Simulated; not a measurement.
The reference is SnS2 in the CdI2 type structure (space group P-3m1, No. 164; a = 3.661 Å, c = 5.964 Å; layered, stacked along the Cartesian z axis). Axes: x lies along a and z along c of the hexagonal cell.

Method: r2SCAN+rVV10 (PAW, without spin-orbit coupling).

Strains are applied to the cell and any free atomic positions relax; under biaxial strain the out-of-plane vector relaxes too.

One change was made to it. Results:

```tsv
quantity	base	after
pressure (mean of the normal stresses, compression positive)	0.0 kbar	5.3 kbar
shortest interatomic distance	257.1 pm	256.4 pm
```

### Question
Which change produced these results?
A) uniaxial strain ε_xx = −0.84 %
B) biaxial strain −3.86 %, plane normal [001], relaxed out of plane
C) uniaxial strain ε_yy = −1.62 %

### Answer
A, uniaxial strain ε_xx = −0.84 %. For comparison, the pressure in the other runs: biaxial strain −3.86 %, plane normal [001], relaxed out of plane gives 49.4 kbar; uniaxial strain ε_yy = −1.62 % gives 10.5 kbar.

No phonon test of stability was made.
